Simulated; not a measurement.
Consider the energy of the reaction as written. Reaction: 2 cell B → cell A + Mo (bcc). Negative: the products are lower in energy.

Cell A: cell B doubled along a, with one Mo atom taken out near a grain boundary (a vacancy) and relaxed again, composition Mo47, 9.74 g/cm³, with a, b and their angle held at those of Mo (bcc, Im-3m); spin state with PBE: run without spin, k-point mesh 6×5×2.
```yaml
crystal:
  lattice:
    - [6.32223, 0.00000, 0.00000]
    - [0.00000, 7.06807, -0.07502]
    - [0.00000, -0.19084, 17.20230]
  atoms:
    - { symbol: Mo, position: [0.29159, 0.24190, 0.01120] }
    - { symbol: Mo, position: [0.04136, 0.93179, 0.96591] }
    - { symbol: Mo, position: [0.29188, 0.84567, 0.08727] }
    - { symbol: Mo, position: [0.04136, 0.54932, 0.04382] }
    - { symbol: Mo, position: [0.29359, 0.44996, 0.16817] }
    - { symbol: Mo, position: [0.04136, 0.14905, 0.12996] }
    - { symbol: Mo, position: [0.29266, 0.05556, 0.25706] }
    - { symbol: Mo, position: [0.04136, 0.75679, 0.20903] }
    - { symbol: Mo, position: [0.29631, 0.66160, 0.32606] }
    - { symbol: Mo, position: [0.04136, 0.35884, 0.28361] }
    - { symbol: Mo, position: [0.23589, 0.28515, 0.41254] }
    - { symbol: Mo, position: [0.04136, 0.94292, 0.38912] }
    - { symbol: Mo, position: [0.28604, 0.65207, 0.46674] }
    - { symbol: Mo, position: [0.04136, 0.30711, 0.89488] }
    - { symbol: Mo, position: [0.04136, 0.94437, 0.82177] }
    - { symbol: Mo, position: [0.29180, 0.63229, 0.90795] }
    - { symbol: Mo, position: [0.04136, 0.56213, 0.74853] }
    - { symbol: Mo, position: [0.29107, 0.26041, 0.77659] }
    - { symbol: Mo, position: [0.04136, 0.15294, 0.65613] }
    - { symbol: Mo, position: [0.29275, 0.85155, 0.70396] }
    - { symbol: Mo, position: [0.04136, 0.74886, 0.58274] }
    - { symbol: Mo, position: [0.28646, 0.44860, 0.61979] }
    - { symbol: Mo, position: [0.29178, 0.03808, 0.53534] }
    - { symbol: Mo, position: [0.79112, 0.24190, 0.01120] }
    - { symbol: Mo, position: [0.54136, 0.93375, 0.96666] }
    - { symbol: Mo, position: [0.79083, 0.84567, 0.08727] }
    - { symbol: Mo, position: [0.54136, 0.54894, 0.04483] }
    - { symbol: Mo, position: [0.78912, 0.44996, 0.16817] }
    - { symbol: Mo, position: [0.54136, 0.15154, 0.13266] }
    - { symbol: Mo, position: [0.79005, 0.05556, 0.25706] }
    - { symbol: Mo, position: [0.54136, 0.75536, 0.21031] }
    - { symbol: Mo, position: [0.78640, 0.66160, 0.32606] }
    - { symbol: Mo, position: [0.54136, 0.35208, 0.29846] }
    - { symbol: Mo, position: [0.84682, 0.28515, 0.41254] }
    - { symbol: Mo, position: [0.54136, 0.97241, 0.39569] }
    - { symbol: Mo, position: [0.79667, 0.65207, 0.46674] }
    - { symbol: Mo, position: [0.54136, 0.34736, 0.50649] }
    - { symbol: Mo, position: [0.54136, 0.31152, 0.89419] }
    - { symbol: Mo, position: [0.54136, 0.94557, 0.82266] }
    - { symbol: Mo, position: [0.79091, 0.63229, 0.90795] }
    - { symbol: Mo, position: [0.54136, 0.55978, 0.74578] }
    - { symbol: Mo, position: [0.79164, 0.26041, 0.77659] }
    - { symbol: Mo, position: [0.54136, 0.15344, 0.65921] }
    - { symbol: Mo, position: [0.78996, 0.85155, 0.70396] }
    - { symbol: Mo, position: [0.54136, 0.75421, 0.58290] }
    - { symbol: Mo, position: [0.79625, 0.44860, 0.61979] }
    - { symbol: Mo, position: [0.79093, 0.03808, 0.53534] }
```

Cell B: a periodic stack of two mirrored grains of bcc Mo with two tilt grain boundaries, composition Mo24, 9.77 g/cm³, with a, b and their angle held at those of Mo (bcc, Im-3m); spin state with PBE: run without spin, k-point mesh 15×7×3.
```
Mo
1.0
    3.16112     0.00000     0.00000
    0.00000     7.06847     0.00000
    0.00000     0.00000    17.52303
Mo
24
Direct
  0.58271   0.23169   0.01048
  0.08271   0.92541   0.96573
  0.58271   0.83041   0.08442
  0.08271   0.53614   0.04260
  0.58271   0.43396   0.16393
  0.08271   0.13121   0.12786
  0.58271   0.02489   0.25092
  0.08271   0.73422   0.20512
  0.58271   0.65383   0.32403
  0.08271   0.33244   0.28000
  0.58271   0.29604   0.39532
  0.08271   0.97242   0.41001
  0.58271   0.67552   0.46573
  0.08271   0.36924   0.51048
  0.08271   0.30490   0.89532
  0.08271   0.94710   0.82403
  0.58271   0.62851   0.91001
  0.08271   0.57605   0.75092
  0.58271   0.26849   0.78000
  0.08271   0.16697   0.66393
  0.58271   0.86671   0.70512
  0.08271   0.77053   0.58442
  0.58271   0.46972   0.62786
  0.58271   0.06479   0.54260
```

Reference: Mo (bcc, Im-3m), 1 atom in the cell, the relaxed perfect crystal repeated, atoms not moved again; spin state with PBE: run without spin, k-point mesh 15×7×65 on the run's own vectors.

Computed with an electronic-structure code (plane waves, PAW), its PAW set soft_1, cutoff 420 eV, 500 eV for r2SCAN. The structures are at rest with PBE, within the held lattices; other levels are single points on them. Neutral cells; Fermi-Dirac smearing of at most 0.10 eV in the solids, energies taken to zero width. The lattices are those relaxed with PBE or held as stated, so at other levels the solids can be strained, which adds to the spread. Larger cells are relaxed from a start prepared with the learned potential CHGNet, on a coarser mesh till forces fall under 0.03 eV/Å, which some starts already meet. A dispersion term (D3(BJ), or D4 for r2SCAN) was computed beside these levels and is taken off wherever the name lacks it. Space groups of crystals are read within 0.01 Å. No zero-point or thermal terms. Cells are local rest points, mostly with their start's symmetry. Values are for these cell sizes. The cells' k-point meshes differ in density, so the last digit is unsettled. Cell A has symmetry Pm within 0.02 Å and got no random move, so less symmetric positions, which may lie lower, weren't tried. Cell B has symmetry Pmn2₁ within 0.02 Å and got no random move, so less symmetric positions, which may lie lower, weren't tried.

Problem. Predict the value from r2SCAN.

Solution. 2.00 eV, for 2 cell B → cell A + Mo (bcc).

Problem. What do the other levels give, and how wide is the spread?

Solution. 
| Functional | value (eV) | less r2SCAN |
|---|---|---|
| PBE | 1.95 | -0.05 |

The levels shown span only 0.05 eV, too little to tell them apart.

The program is an electronic-structure code.
